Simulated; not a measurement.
AlB2-type AlB₂, treated with PBE-D4 (plane waves, PAW).

Run with plane-wave cutoff 500 eV, 18×18×12 k mesh (along the axes of the cell as run), Fermi–Dirac smearing 0.05 eV, scalar-relativistic PAW data made under PBE.

Computed at the level's own relaxed cell.

Predict the volume per atom, equilibrium lattice constant a and c axis length.


- volume per atom = 8.31 Å³/atom
- equilibrium lattice constant a = 2.984 Å
- c axis length = 3.233 Å

Measured, for comparison: lattice constant a 3.006 Å, lattice parameter c 3.255 Å (300 K, not corrected to a static lattice, Al-deficient sample, Al0.89B2; as tabulated in Loa et al. (2002), arXiv:cond-mat/0206051). Computed (rounded) less measured: lattice constant a -0.7 %, lattice parameter c -0.7 %. A static lattice is as a rule a little smaller and stiffer than an uncorrected measurement, which narrows the difference in the lattice constant a, lattice parameter c and would widen misses of the other sign.

The computed numbers hold no vibrational or temperature effects.
